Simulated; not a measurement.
A computed series for GaAs: alloy series

The reference is GaAs in the zinc blende structure (space group F-43m, No. 216).

```xyz
2
Lattice="0.0000 2.8334 2.8334 2.8334 0.0000 2.8334 2.8334 2.8334 0.0000" Properties=species:S:1:pos:R:3 pbc="T T T"
As     4.2500     4.2500     4.2500
Ga     0.0000     0.0000     0.0000
```

The other end (x = 1) is GaP in the zinc blende structure (space group F-43m, No. 216): 20.25 Å³/atom, r2SCAN gap 1.85 eV.

P replaces a fraction x of As; each row is one arrangement (x, atoms in the cell, starting space group or random), fully relaxed.

Levels (PAW): r2SCAN (500 eV, no SOC); HSE06 (420 eV, spin-orbit coupling left out).

Band gaps by level, all at the geometries relaxed with r2SCAN:

| case | r2SCAN | HSE06 |
|---|---|---|
| base | 0.96 eV | 1.36 eV |
| x(P) = 0.25, 8 atoms, I-42m | 1.29 eV | 1.69 eV |
| x(P) = 0.25, 8 atoms, P-4m2 | 1.26 eV | 1.66 eV |
| x(P) = 0.25, 8 atoms, Amm2 | 1.22 eV | 1.62 eV |
| x(P) = 0.5, 8 atoms, P-4m2 | 1.59 eV | 2.00 eV |
| x(P) = 0.75, 8 atoms, P-4m2 | 1.70 eV | 2.06 eV |

Single points use the geometry relaxed with r2SCAN. HSE06 gaps are upper bounds (no full band path). These are small ordered cells, not random alloys; other orderings at the same x differ. No phonon test of stability was made.
